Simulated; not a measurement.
Start from PdGe in the rock salt structure (space group Fm-3m, No. 225; a hypothetical phase, not in the database extracts checked).

```
CELL_PARAMETERS angstrom
      0.00000     2.60727     2.60727
      2.60727     0.00000     2.60727
      2.60727     2.60727     0.00000
ATOMIC_POSITIONS crystal
  Ge 0.00000 0.00000 0.00000
  Pd 0.50000 0.50000 0.50000
```

The other end (x = 1) is SnPd in the rock salt structure (space group Fm-3m, No. 225; a hypothetical phase, not in the database extracts checked): 21.32 Å³/atom, gap zero; this end may not be an ambient phase.

Level of theory: PBE, no SOC.

Base values:

| Quantity | Result |
|---|---|
| Shortest interatomic distance | 4.927 bohr |

Now apply this change: a fraction x = 0.75 of the Ge sites is given to Sn, ordered in a cell of 8 atoms (starting symmetry I4/mmm) and fully relaxed.

Starting cell:

```yaml
crystal:
  lattice:
    - [0.00000, -5.46655, 0.00000]
    - [0.00000, 0.00000, -5.46655]
    - [5.46655, 2.73327, 2.73327]
  atoms:
    - { symbol: Sn, position: [0.00000, 0.00000, 0.00000] }
    - { symbol: Sn, position: [0.50000, 0.50000, 0.00000] }
    - { symbol: Sn, position: [0.75000, 0.25000, 0.50000] }
    - { symbol: Ge, position: [0.25000, 0.75000, 0.50000] }
    - { symbol: Pd, position: [0.75000, 0.75000, 0.50000] }
    - { symbol: Pd, position: [0.25000, 0.25000, 0.50000] }
    - { symbol: Pd, position: [0.50000, 0.00000, 0.00000] }
    - { symbol: Pd, position: [0.00000, 0.50000, 0.00000] }
```

Task: What does the calculation give for the mixing energy, deviation of the volume from the linear and shortest interatomic distance after the change?

Result: The mixing energy amounts to +0.01 eV/atom (to 0.01 eV only: unlike meshes or grids) (against an end that may be hypothetical); the deviation of the volume from the linear (Vegard-type) interpolation comes out as +0.7 %; the shortest interatomic distance falls by 0.238 bohr (4.927 bohr → 4.689 bohr).

Each cell is one ordered arrangement of few atoms, which overstates ordering effects compared with a random alloy. No phonon test of stability was made. The final runs are not spin-polarised.
